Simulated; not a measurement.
Start of a relaxation of Os 3C with extrinsic stacking, 10 layers (in a parent form that need not be the stable one):

```yaml
crystal:
  lattice:
    - [2.72709, 0.00000, 0.00000]
    - [-1.36354, 2.36173, 0.00000]
    - [0.00000, 0.00000, 22.26657]
  atoms:
    - { symbol: Os, position: [0.00000, 0.00000, 0.00000] }
    - { symbol: Os, position: [0.33333, 0.66666, 0.10000] }
    - { symbol: Os, position: [0.66667, 0.33333, 0.20000] }
    - { symbol: Os, position: [0.00000, 0.00000, 0.30000] }
    - { symbol: Os, position: [0.33333, 0.66666, 0.40000] }
    - { symbol: Os, position: [0.66667, 0.33333, 0.50000] }
    - { symbol: Os, position: [0.00000, 0.00000, 0.60000] }
    - { symbol: Os, position: [0.33333, 0.66666, 0.70000] }
    - { symbol: Os, position: [0.66667, 0.33333, 0.80000] }
    - { symbol: Os, position: [0.33333, 0.66666, 0.90000] }
```

These are PBE (plane waves to 420 eV, PAW) values and carry that method's errors. Spin–orbit coupling is left out. Its k-point mesh 27×27×5, Fermi–Dirac width 0.1 eV.

Held fixed: cell quantities a, b, gamma; free forces relaxed under 0.01 eV/Å.

Q: What does it relax into, and how much energy is released?

A: The energy falls by 0.031 eV, and the end has space group P-3m1, which the start had and the run cannot lower.

```yaml
crystal:
  lattice:
    - [2.72709, 0.00000, 0.00000]
    - [-1.36354, 2.36173, 0.00000]
    - [0.00000, 0.00000, 22.18464]
  atoms:
    - { symbol: Os, position: [0.00000, 0.00000, 0.99978] }
    - { symbol: Os, position: [0.33333, 0.66667, 0.09781] }
    - { symbol: Os, position: [0.66667, 0.33333, 0.19969] }
    - { symbol: Os, position: [0.00000, 0.00000, 0.29954] }
    - { symbol: Os, position: [0.33333, 0.66667, 0.40000] }
    - { symbol: Os, position: [0.66667, 0.33333, 0.50046] }
    - { symbol: Os, position: [0.00000, 0.00000, 0.60031] }
    - { symbol: Os, position: [0.33333, 0.66667, 0.70219] }
    - { symbol: Os, position: [0.66667, 0.33333, 0.80022] }
    - { symbol: Os, position: [0.33333, 0.66667, 0.90000] }
```
